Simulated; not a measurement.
Structure of amorphous Si24O49Mn (periodic cell): The frame is taken from the quench, at a set temperature of 300 K (mean kinetic temperature of the stretch 334 K), run with the CHGNet potential and a short-range wall. O atoms were pushed apart under 1.9 Å during the dynamics, to hinder bonds among them. The volume is set by the preparation, not predicted. It is a model cell: composition and starting density were chosen by hand, and all elements were melted together. The stretch lasted under a few ps.

```xyz
74
Lattice="10.3652 0.0000 0.0000 0.0000 10.3652 0.0000 0.0000 0.0000 10.3652" Properties=species:S:1:pos:R:3 pbc="T T T"
Si     9.6927     9.6953     8.6513
Si     6.0030     1.9264     1.4316
Si     5.1518     2.5293     8.7895
Si     7.6709     3.2900     6.9156
Si     9.5346     6.8168     9.3703
Si     3.3194     8.1667     5.8191
Si     2.7859     4.6445     9.0302
Si     4.3018     1.6580     3.9344
Si    10.3111     1.7407     6.9830
Si     7.5180     9.2172     6.3724
Si     2.4473     9.9302     3.8962
Si     4.8664     0.3033     6.8015
Si     0.5793     8.1002     2.4055
Si     2.3775     6.0449     6.2585
Si    10.1033     2.9275     3.0021
Si     0.7691     4.3646     0.6005
Si     8.3139     1.2377     4.8340
Si     0.0777     5.6678     4.4407
Si     1.9127     2.0661     5.0471
Si     8.2040     6.2444     6.5230
Si     7.0299     4.6868     1.6804
Si     5.5102     6.4209     1.8574
Si     2.5617     6.3661     1.0839
Si     8.1432     7.2030     1.4224
O      1.5279     7.6670     1.1479
O      8.9747     6.2001     7.9617
O      7.1706     7.6062     6.3373
O      8.8708    10.3421     9.8487
O      0.0554     8.2117     9.1519
O      8.8006     9.3326     7.3048
O      5.2240     2.1285     0.0359
O      3.8612     9.3527     6.8322
O      1.2861     2.6098     6.3871
O      1.0749     9.5445     3.0170
O      2.9036     5.9996     9.8970
O      9.2166     2.9486     7.4691
O      6.6257     2.9571     8.1319
O      1.9323     0.3795     5.2236
O      6.1579     5.4550     0.5198
O      6.5956     0.4409     1.5977
O      4.9456     0.8111     5.2254
O      9.3262     8.3393     1.8784
O      7.4027     2.3368     5.5852
O      5.2276     2.2862     2.8305
O      3.3737     2.7375     4.8332
O      3.8917     6.5417     5.7045
O      9.7462     4.2602     3.8508
O      0.3780     6.7584     3.3054
O      8.2556     7.3294    10.1746
O      0.2369     0.6253     8.1594
O      3.9484     6.7885     1.8012
O      1.8097     5.0658     1.6921
O      5.9495     5.2532     2.8360
O      6.6027     7.6802     1.9474
O      9.4434     6.3628     5.4761
O      3.4423     0.5718     3.0772
O      7.7342    10.0462     4.9300
O      3.1904     8.5601     4.2923
O      9.6918     1.0841     5.6616
O      1.8355     7.6486     6.4634
O      1.1313     2.4036     3.6381
O      7.4159     4.8105     6.3460
O     10.2618     5.5847    10.1729
O      4.3450     1.3715     7.8384
O      1.6834     3.7049     9.7920
O      4.1727     3.8366     8.7625
O     10.2305     3.2508     1.4034
O      7.1461     3.1249     1.4167
O      2.2608     5.0592     7.5405
O      8.8994     1.7121     3.2601
O      8.4088     5.6130     1.8087
O      6.3177    10.0015     7.1685
O      1.5331     5.3456     5.0830
Mn     8.4664     0.3465     1.3408
```

Level of theory: PBE, scalar-relativistic without spin-orbit coupling (plane waves to 420 eV, PAW). Sampling: the zone centre alone; Fermi-Dirac width 0.01 eV; collinear spin, started from moments on atoms; no Hubbard U, moments started parallel, and no other order was tried (at the end a net moment of 5.0 μB).

What static pressure (without the ions' kinetic part) does the frame have on this sampling and cutoff?

-0.29 GPa

Predict the force on each atom.


```json
[
 {"atom": "Si1", "Fx": "-0.34", "Fy": "-0.78", "Fz": "0.60"},
 {"atom": "Si2", "Fx": "0.58", "Fy": "-1.28", "Fz": "0.38"},
 {"atom": "Si3", "Fx": "-0.45", "Fy": "0.48", "Fz": "0.18"},
 {"atom": "Si4", "Fx": "0.59", "Fy": "-0.17", "Fz": "0.34"},
 {"atom": "Si5", "Fx": "0.88", "Fy": "0.35", "Fz": "-1.52"},
 {"atom": "Si6", "Fx": "-0.14", "Fy": "-1.27", "Fz": "3.18"},
 {"atom": "Si7", "Fx": "0.54", "Fy": "-0.63", "Fz": "-1.60"},
 {"atom": "Si8", "Fx": "0.16", "Fy": "-0.32", "Fz": "2.46"},
 {"atom": "Si9", "Fx": "0.28", "Fy": "1.53", "Fz": "1.47"},
 {"atom": "Si10", "Fx": "-0.60", "Fy": "0.14", "Fz": "0.40"},
 {"atom": "Si11", "Fx": "-1.46", "Fy": "0.64", "Fz": "-1.06"},
 {"atom": "Si12", "Fx": "0.65", "Fy": "-2.37", "Fz": "-2.20"},
 {"atom": "Si13", "Fx": "-1.84", "Fy": "-0.19", "Fz": "-0.58"},
 {"atom": "Si14", "Fx": "0.17", "Fy": "0.52", "Fz": "0.64"},
 {"atom": "Si15", "Fx": "-0.19", "Fy": "-0.63", "Fz": "1.02"},
 {"atom": "Si16", "Fx": "-0.95", "Fy": "1.03", "Fz": "-0.77"},
 {"atom": "Si17", "Fx": "0.84", "Fy": "-1.23", "Fz": "-0.74"},
 {"atom": "Si18", "Fx": "0.04", "Fy": "-0.87", "Fz": "-0.33"},
 {"atom": "Si19", "Fx": "-0.17", "Fy": "-0.53", "Fz": "-0.98"},
 {"atom": "Si20", "Fx": "-0.34", "Fy": "1.11", "Fz": "0.66"},
 {"atom": "Si21", "Fx": "-0.28", "Fy": "0.55", "Fz": "-0.39"},
 {"atom": "Si22", "Fx": "0.30", "Fy": "0.90", "Fz": "-2.51"},
 {"atom": "Si23", "Fx": "-0.17", "Fy": "1.45", "Fz": "-0.72"},
 {"atom": "Si24", "Fx": "-0.35", "Fy": "1.42", "Fz": "-0.13"},
 {"atom": "O25", "Fx": "0.85", "Fy": "-0.40", "Fz": "0.50"},
 {"atom": "O26", "Fx": "-0.21", "Fy": "0.12", "Fz": "0.09"},
 {"atom": "O27", "Fx": "1.04", "Fy": "-1.40", "Fz": "-0.61"},
 {"atom": "O28", "Fx": "-0.22", "Fy": "0.00", "Fz": "1.06"},
 {"atom": "O29", "Fx": "-0.47", "Fy": "0.64", "Fz": "-0.94"},
 {"atom": "O30", "Fx": "1.12", "Fy": "0.03", "Fz": "0.71"},
 {"atom": "O31", "Fx": "-0.52", "Fy": "-0.01", "Fz": "-1.74"},
 {"atom": "O32", "Fx": "-0.07", "Fy": "-0.80", "Fz": "-0.88"},
 {"atom": "O33", "Fx": "-1.84", "Fy": "-0.53", "Fz": "2.22"},
 {"atom": "O34", "Fx": "0.44", "Fy": "-0.82", "Fz": "0.10"},
 {"atom": "O35", "Fx": "0.49", "Fy": "0.67", "Fz": "0.31"},
 {"atom": "O36", "Fx": "-0.34", "Fy": "-0.49", "Fz": "-0.53"},
 {"atom": "O37", "Fx": "-0.96", "Fy": "-0.55", "Fz": "0.19"},
 {"atom": "O38", "Fx": "0.44", "Fy": "0.89", "Fz": "-0.61"},
 {"atom": "O39", "Fx": "-1.12", "Fy": "1.18", "Fz": "0.01"},
 {"atom": "O40", "Fx": "-0.19", "Fy": "0.87", "Fz": "0.04"},
 {"atom": "O41", "Fx": "0.22", "Fy": "0.21", "Fz": "-0.28"},
 {"atom": "O42", "Fx": "0.22", "Fy": "-0.44", "Fz": "0.79"},
 {"atom": "O43", "Fx": "-0.31", "Fy": "0.21", "Fz": "-0.13"},
 {"atom": "O44", "Fx": "0.30", "Fy": "1.10", "Fz": "-0.35"},
 {"atom": "O45", "Fx": "0.70", "Fy": "-0.62", "Fz": "-1.20"},
 {"atom": "O46", "Fx": "-0.56", "Fy": "0.91", "Fz": "0.98"},
 {"atom": "O47", "Fx": "0.05", "Fy": "1.05", "Fz": "0.47"},
 {"atom": "O48", "Fx": "0.33", "Fy": "1.06", "Fz": "-0.39"},
 {"atom": "O49", "Fx": "-1.31", "Fy": "-0.10", "Fz": "0.78"},
 {"atom": "O50", "Fx": "0.89", "Fy": "0.75", "Fz": "-1.30"},
 {"atom": "O51", "Fx": "0.31", "Fy": "0.20", "Fz": "0.42"},
 {"atom": "O52", "Fx": "-0.50", "Fy": "-0.70", "Fz": "0.01"},
 {"atom": "O53", "Fx": "0.70", "Fy": "-1.61", "Fz": "2.49"},
 {"atom": "O54", "Fx": "0.56", "Fy": "-0.50", "Fz": "-0.18"},
 {"atom": "O55", "Fx": "-0.77", "Fy": "0.01", "Fz": "-0.11"},
 {"atom": "O56", "Fx": "-0.91", "Fy": "-0.68", "Fz": "-0.23"},
 {"atom": "O57", "Fx": "-0.10", "Fy": "0.28", "Fz": "-0.30"},
 {"atom": "O58", "Fx": "0.21", "Fy": "0.65", "Fz": "-1.49"},
 {"atom": "O59", "Fx": "0.17", "Fy": "-0.12", "Fz": "-0.44"},
 {"atom": "O60", "Fx": "1.02", "Fy": "-0.73", "Fz": "-0.30"},
 {"atom": "O61", "Fx": "-0.19", "Fy": "-0.39", "Fz": "-0.24"},
 {"atom": "O62", "Fx": "0.34", "Fy": "0.30", "Fz": "0.42"},
 {"atom": "O63", "Fx": "0.82", "Fy": "-0.85", "Fz": "0.65"},
 {"atom": "O64", "Fx": "0.89", "Fy": "1.88", "Fz": "1.96"},
 {"atom": "O65", "Fx": "-0.16", "Fy": "-0.59", "Fz": "0.06"},
 {"atom": "O66", "Fx": "-0.04", "Fy": "0.01", "Fz": "0.19"},
 {"atom": "O67", "Fx": "0.15", "Fy": "-0.04", "Fz": "-0.11"},
 {"atom": "O68", "Fx": "1.04", "Fy": "-0.03", "Fz": "0.27"},
 {"atom": "O69", "Fx": "0.15", "Fy": "0.50", "Fz": "0.04"},
 {"atom": "O70", "Fx": "-0.09", "Fy": "0.34", "Fz": "0.61"},
 {"atom": "O71", "Fx": "-0.14", "Fy": "-0.21", "Fz": "0.66"},
 {"atom": "O72", "Fx": "-0.16", "Fy": "0.45", "Fz": "-0.15"},
 {"atom": "O73", "Fx": "-0.55", "Fy": "-0.78", "Fz": "-0.35"},
 {"atom": "Mn74", "Fx": "0.54", "Fy": "-0.75", "Fz": "-0.97"}
]
```
(forces in eV/Å)
